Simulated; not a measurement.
Input:

End structure of O on the 1x1 (110) surface of bcc Mo, one in a 1x1 cell, started at the site 'hollow Mo-Mo-Mo':

```
CELL_PARAMETERS angstrom
      2.73735     0.00000     0.00000
     -0.91245     2.58080     0.00000
      0.00000     0.00000    26.00000
ATOMIC_POSITIONS crystal
  Mo 0.50000 0.50000 0.37429
  Mo 0.00000 0.00000 0.45665
  Mo 0.50772 0.49228 0.54356
  Mo 0.02812 0.97188 0.63013
  O  0.39161 0.60839 0.67515
```

Set-up: 5 atoms, 6.5 Å thick at the start under the adsorbate (thin: gaps and levels are the slab's own); mesh 12x12x1; 0.1 eV smearing; dipole correction on; 2 atoms held, the rest relaxed; start symmetry kept, larger cells not searched; no spin, no spin-orbit, no U, no dispersion correction. At the end it is bonded to 3 Mo. In PBE it is, or lies within 0.03 eV of, the lowest of the starts that converged.

A negative adsorption energy means that the adsorbate is more stable on the surface than in its reference.

**Question.** Estimate the work function of the top face that the program with PBE returns for this input.

**Answer.** 6.57 eV

**Question.** Predict the change of the work function from PBE.

**Answer.** 1.98 eV

**Question.** Estimate the adsorption energy against ½ O2(g) that PBE returns for this input.

**Answer.** -358 kJ/mol

**Question.** What is the computed change of the step from the bottom to the top vacuum level, against the clean slab (PBE)?

**Answer.** 2.08 eV
